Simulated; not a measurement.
Structure of amorphous Ti20Al18C12 (periodic cell): The frame is taken from the quench, at a set temperature of 300 K (mean kinetic temperature of the stretch 338 K), run with the CHGNet potential and a short-range wall. The volume is set by the preparation, not predicted. It is a model cell: composition and starting density were chosen by hand, and all elements were melted together. Levels lie close to the Fermi energy in this frame, and no moments were tried. The stretch lasted under a few ps.

```
Al9Ti10C6
1.0
    8.88062     0.00000     0.00000
    0.00000     8.88062     0.00000
    0.00000     0.00000     8.88062
Ti Al C
20 18 12
Cartesian
  1.43258   0.18759   6.60004
  7.67992   3.79017   1.11052
  7.98090   3.78997   4.05794
  0.88913   8.13051   0.31530
  0.31683   6.03305   2.24515
  7.06840   7.81075   1.19354
  8.53072   5.74902   7.98432
  4.53681   3.33382   1.11830
  2.21368   3.84838   3.29809
  6.19466   5.60858   2.74529
  7.92254   8.14377   4.12386
  8.86612   1.31844   2.19612
  2.47873   1.67304   0.74013
  1.97554   8.08763   3.37488
  2.79430   6.84296   7.76151
  0.88012   6.33288   5.18659
  3.38540   6.19974   1.70235
  8.87777   2.10263   8.32336
  1.83763   4.34180   0.04502
  5.54873   5.79359   8.71341
  4.15731   1.26599   7.48556
  6.71367   5.77793   5.65450
  6.28257   1.73619   2.83937
  4.38204   8.43544   0.70652
  5.06820   7.91245   3.42776
  5.92987   1.05884   5.50051
  3.90324   4.20419   6.91006
  0.84303   3.84019   6.29519
  3.60775   8.39204   5.33274
  3.68898   5.78338   4.62113
  8.53068   1.56130   5.51081
  3.59876   1.38128   3.10245
  6.26726   1.49853   0.20700
  2.63556   2.17529   5.35989
  6.85671   3.52557   7.03994
  5.39179   7.69864   6.95582
  4.92455   3.45840   4.26870
  7.70190   8.48254   7.25831
  5.21977   7.00890   1.65880
  2.67367   0.00449   8.43934
  2.15380   5.97226   3.40473
  3.74187   5.00789   8.73369
  0.04299   8.14130   2.38573
  7.86690   6.06103   4.04947
  1.45584   6.26331   0.46894
  0.36038   3.65731   2.40081
  7.98899   0.51943   0.20663
  0.94278   3.04828   1.22093
  0.58091   7.33003   7.03644
  7.43161   5.75157   0.98081
```

Calculation: PBE, scalar-relativistic without spin-orbit coupling (plane waves to 420 eV, PAW). Sampling: one k-point at (1/4, 1/4, 1/4); Fermi-Dirac width 0.1 eV; no spin polarisation. One k-point is coarse where levels lie close to the Fermi energy, as here: forces can move by some tenths of an eV/Å on a denser mesh.

**Question.** What static pressure (without the ions' kinetic part) does the frame have on this sampling and cutoff?

**Answer.** 3.81 GPa

**Question.** Predict the force on each atom.

**Answer.** 
```
atom     Fx     Fy     Fz
----  -----  -----  -----
Ti1    0.79  -0.05   0.43
Ti2   -1.46  -0.62  -0.44
Ti3   -0.13   1.01  -0.06
Ti4   -0.55   1.45   0.92
Ti5   -0.42  -0.29   0.19
Ti6    0.85   0.69   0.71
Ti7    0.69   0.14   1.09
Ti8   -0.31   0.75  -0.10
Ti9   -0.36   0.08  -0.61
Ti10   0.80  -0.98   0.85
Ti11  -0.82  -0.50  -0.12
Ti12   0.40   0.54  -0.11
Ti13  -0.78  -0.54   0.09
Ti14  -0.59   0.44  -0.74
Ti15   0.07  -1.25  -0.77
Ti16   0.01  -0.80   0.07
Ti17  -1.62  -1.73  -0.12
Ti18   0.46  -0.14  -0.77
Ti19   0.58   0.27  -0.87
Ti20   1.10  -0.39   0.11
Al21  -0.93   0.61  -0.13
Al22  -0.26  -0.18  -0.12
Al23   0.29  -0.13  -0.02
Al24  -0.56   1.25  -0.67
Al25   0.67   0.56  -0.25
Al26  -0.08   0.21  -0.11
Al27   0.02  -0.32   0.10
Al28   0.24   0.18  -0.16
Al29  -0.75   0.66   0.87
Al30   0.57   0.48   0.56
Al31  -0.12   0.76  -0.81
Al32   0.42   0.24  -0.59
Al33   0.33  -0.02  -0.28
Al34   0.33  -0.12   0.39
Al35  -0.33  -0.29   0.33
Al36  -0.32   0.01   0.04
Al37   0.42   0.20  -0.02
Al38   1.45   0.16   0.27
C39   -0.29   0.36  -0.62
C40    1.10   0.34  -0.50
C41   -0.90   0.07   0.33
C42    0.18  -0.19   0.73
C43    0.65  -0.11  -0.45
C44    0.70  -0.64   0.53
C45    0.27  -0.91  -0.44
C46   -0.13  -0.17   0.55
C47   -0.12   0.04  -0.03
C48   -0.91  -1.86   1.24
C49   -0.54   0.13   0.08
C50   -0.11   0.60  -0.56
```
(forces in eV/Å)
